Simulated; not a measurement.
The reference is HgSe in the zinc blende structure (space group F-43m, No. 216; a = 6.183 Å). Axes: x, y, z lie along the cube axes.

Method: Kohn–Sham DFT with the r2SCAN functional, run with PAW and 500 eV plane waves, without spin-orbit coupling.

Before the change:

```
Quantity                          Value
-----------------------------  --------
Shortest interatomic distance  267.8 pm
```

The change: uniaxial strain ε_yy = −0.91 %, all other strain components held at zero, atoms relaxed at fixed cell.

Question: Predict the new energy relative to the base, valley order and shortest interatomic distance.

Answer: The energy goes up by 0.5 meV/atom; the valley order (the lowest conduction-band minima on the path, energy above the VBM, named in the base's zone) amounts to Γ 0.03 eV; L along [1-11] 1.42 eV; the shortest interatomic distance decreases by 0.81 pm (267.8 pm → 266.9 pm).

Spin-orbit coupling, missing from the scalar runs, can matter with Hg. No phonon test of stability was made. The final runs are not spin-polarised. Gaps under 0.05 eV, about the width of the smearing, are given as zero.
